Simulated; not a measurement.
# Variants of one calculation on CsSnI₃ (Pm-3m, 5 atoms in the cell)

```
CELL_PARAMETERS angstrom
      6.27554     0.00000     0.00000
      0.00000     6.27554     0.00000
      0.00000     0.00000     6.27554
ATOMIC_POSITIONS crystal
  Cs 0.50000 0.50000 0.50000
  Sn 0.00000 0.00000 0.00000
  I  0.50000 0.00000 0.00000
  I  0.00000 0.50000 0.00000
  I  0.00000 0.00000 0.50000
```

Base run A: the program with PBE0, PAW files made with PBE, self-consistent single point.

Its settings: basis.ecutwfc = 420 eV; kpoints.mp_grid.grid = 3 3 3; hamiltonian.xc = pbe0; hamiltonian.pseudopotentials = {kind: paw} (the program's default PAW files); scf.occupations.method = fermi_dirac; scf.occupations.width = 0.02 eV.

The starting cell comes from a database of computed structures (which also holds hypothetical and non-ambient phases and stackings), without a prior relaxation at this level. Its lattice was rescaled by a random factor within 2.5 % of one. The program's pressure includes its estimate of the finite-basis (Pulay) stress. A gap is left out here, as mesh or smearing make it unsure.

ΔF is the free energy per atom less that of run A. A dash stands where there is no value to compare (another energy zero or no entropy term, no result, no spin, no clean gap, or a mesh too coarse for one). Absolute energies have different zeros for different potentials, functionals, Hubbard and dispersion terms and are not compared across them.

These are the values that this program gave, and no reference: the 3 × 3 × 3 mesh is too coarse for converged energies and pressures, as run D shows. Its shift along one axis also breaks the cubic symmetry of the mesh, so its changes are mesh errors and no property of the crystal.

Runs:
- B: hamiltonian.xc: pbe0 → pbe [PBE]
- C: hamiltonian.xc: pbe0 → hse06 [HSE06]
- D: kpoints.mp_grid.shift: default → 0 0 0.5
- E: scf.convergence.dr2_threshold: default (1e-07 eV) → 1e-05 eV
- F: scf.mixing.algorithm: default (the program chose MSR1) → anderson
- G: scf.mixing.preconditioner: default (the program chose none) → resta; scf.mixing.eps_inf: default → 3

```csv
run,ΔF (meV/atom),pressure (GPa),k-points
A,0.00,-0.61,4
B,–,-0.26,4
C,–,-0.62,4
D,23.2,-0.40,6
E,0.00,-0.61,4
F,0.00,-0.62,4
G,0.00,-0.61,4
```

Run F against A: The free energy is nearly the same (within 1 meV/atom), and so is the pressure (-0.61 and -0.62 GPa differ only through rounding).

Run B against A: The pressure goes from -0.61 to -0.26 GPa.

Run D against A: The free energy rises by 23.2 meV/atom and the pressure goes from -0.61 to -0.40 GPa.

Keys are those of the program.
